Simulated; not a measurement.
## Cubic perovskite LaAlO3 (cubic high-temperature phase): polycrystal shear modulus by level of theory

No measured value is used here.

```tsv
level (code)	value (GPa)	cell (Å³/atom)
LDA	149	10.45
PBE	129	11.08
HSE06	?	10.77
```

Q: Some entries are withheld; supply them.

A: 
- HSE06, value (GPa): 145

LDA, PBE, HSE06: the relaxation could not lower the start's symmetry, so the cell can be a saddle point above a distorted one. Each level is taken at its own relaxed cell. The program's density-functional and Hartree–Fock values are scalar-relativistic unless marked +SOC, with PAW data made under PBE.
